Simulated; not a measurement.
BeTe under load (space group F-43m), PBEsol with spin-orbit coupling, rigid bands. Condition of this run: hydrostatic pressure -2 GPa (the target of the relaxation). Band gap 1.63 eV, N_c = 2.50e19 cm⁻³ and N_v = 1.36e19 cm⁻³ at 300 K, conductivity masses of 0.373 mₑ (electrons) and 0.400 mₑ (holes). Take k_BT = 0.02585 eV.

Q: Find the intrinsic carrier density and the intrinsic Fermi level.

A: n_i = √(N_c N_v) exp(−E_g/2k_BT) = 1.84e19 × exp(−31.53) = 3.8e5 cm⁻³. The level lies (k_BT/2) ln(N_v/N_c) = -8 meV from mid-gap (positive towards the conduction band). Each 0.1 eV added to the gap lowers n_i by a factor of 6.9.

Q: What built-in voltage has an abrupt junction with N_A = 1e16 and N_D = 1e18 cm⁻³, all dopants ionised?

A: V_bi = E_g/e − (k_BT/e) ln(N_c N_v/(N_A N_D)) = 1.63 − 0.02585 × 10.43 = 1.36 V, for the computed gap.

Q: What thermal injection velocity √(2k_BT/πm) limits a ballistic channel?

A: 8.81e6 cm/s for electrons and 8.51e6 cm/s for holes, a ratio of √(m_h/m_e) = 1.04, for dilute carriers.

Rigid bands with the computed gap; masses take one relaxation time for all states.
